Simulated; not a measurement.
The reference is AlN in the rock salt structure (space group Fm-3m, No. 225; a model cell, its experimental status unchecked).

```yaml
crystal:
  lattice:
    - [0.00000, 2.02261, 2.02261]
    - [2.02261, 0.00000, 2.02261]
    - [2.02261, 2.02261, 0.00000]
  atoms:
    - { symbol: Al, position: [0.00000, 0.00000, 0.00000] }
    - { symbol: N, position: [0.50000, 0.50000, 0.50000] }
```

Levels (PAW): PBEsol (420 eV, no SOC); r2SCAN (500 eV, no spin-orbit coupling); HSE06 (420 eV, scalar-relativistic without spin-orbit coupling).

At the geometry relaxed with PBEsol, these levels gave the following band gaps, in shuffled order: (a) 5.47 eV, (b) 6.02 eV, (c) 4.55 eV.

### Question
Match each gap to its level.

### Answer
(a) r2SCAN; (b) HSE06; (c) PBEsol.

Single points use the geometry relaxed with PBEsol. HSE06 gaps are upper bounds (no full band path). No phonon test of stability was made. The base started in P3_121 and relaxed to Fm-3m at this level. This is not the structure that AlN has at room temperature and ambient pressure.
